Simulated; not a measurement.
**SiOs (Pm-3m, No. 221, 2 atoms in the cell; start mp-10015; a measured phase of this formula has another space group)**

The numbers are results of LDA (PAW), not measurements.

Run with plane-wave cutoff 520 eV, 18×18×18 k mesh, Fermi–Dirac smearing 0.05 eV, no spin polarisation, scalar-relativistic PAW data made under PBE.

Cell (relaxed at this level):

Space group Pm-3m (No. 221); a = b = c = 2.919 Å, α = β = γ = 90.00°

| atom | site | symmetry | x | y | z |
|---|---|---|---|---|---|
| Si | 1b | m-3m | 0.5000 | 0.5000 | 0.5000 |
| Os | 1a | m-3m | 0.0000 | 0.0000 | 0.0000 |

```yaml
bulk modulus B0: 323 GPa
```

Note: the run has no spin polarisation, so it can have missed a magnetic state; the bulk modulus is −V dP/dV from two relaxed cells at ±2 % in volume; the relaxation could not lower the start's symmetry, so the cell can be a saddle point above a distorted one.

Spin–orbit coupling is not included; it can open a gap where bands touch, and shift volumes and moduli.

Computed values are for the static lattice.

It cost roughly 22 core-seconds of CPU time.

A start named mp-… is a Materials Project structure, which need not be a measured phase.

The program is a first-principles code.
